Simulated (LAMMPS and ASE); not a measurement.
Interatomic potentials scored against PBE on 6 thermal frames of ZrB2 (alb2), 108 atoms, from CHGNet MD at 300 K and 0 GPa (started from the crystal; by its diffusion the run was solid).

Reference: DFT, PBE, plane waves, the unnamed code's default PAW set, run with the unnamed code at one k-point, whose own sampling error enters the misses (most for metals); rms force 0.87 eV/Å, static pressure -1.3 GPa, which carries the basis error of a finite cutoff. In this metal the one k-point also gives the reference a false shear stress of over 1 GPa, as large as the pressure misses below, so these don't rank the potentials. Potentials ran in LAMMPS and ASE. The frames were drawn by MD with CHGNet 0.3.0, so they lie where that potential goes, which can favour it. The MPtrj networks were trained on PBE and PBE+U, and their training set holds relaxations of crystals, many of these compositions among them. Potentials trained on another functional, or fitted to measurement, also carry the gap between that and the reference.

- SevenNet-0: SevenNet-0, trained on MPtrj
- SevenNet-l3i5: SevenNet-l3i5, trained on MPtrj
- CHGNet r2SCAN: CHGNet transfer-learned on r2SCAN data
- CHGNet 0.3.0: CHGNet 0.3.0, trained on MPtrj (PBE and PBE+U)

```json
[
 {"potential": "SevenNet-l3i5", "force RMSE (eV/Å)": "0.27", "RMSE over rms force": "0.31", "force correlation": "0.97", "relative energy RMSE (meV/atom)": "1.0", "static pressure miss (GPa)": "+0.8"},
 {"potential": "SevenNet-0", "force RMSE (eV/Å)": "0.33", "RMSE over rms force": "0.37", "force correlation": "0.97", "relative energy RMSE (meV/atom)": "1.5", "static pressure miss (GPa)": "+1.3"},
 {"potential": "CHGNet 0.3.0", "force RMSE (eV/Å)": "0.43", "RMSE over rms force": "0.49", "force correlation": "0.96", "relative energy RMSE (meV/atom)": "2.0", "static pressure miss (GPa)": "+1.0"},
 {"potential": "CHGNet r2SCAN", "force RMSE (eV/Å)": "0.60", "RMSE over rms force": "0.68", "force correlation": "0.94", "relative energy RMSE (meV/atom)": "2.8", "static pressure miss (GPa)": "-1.2"}
]
```
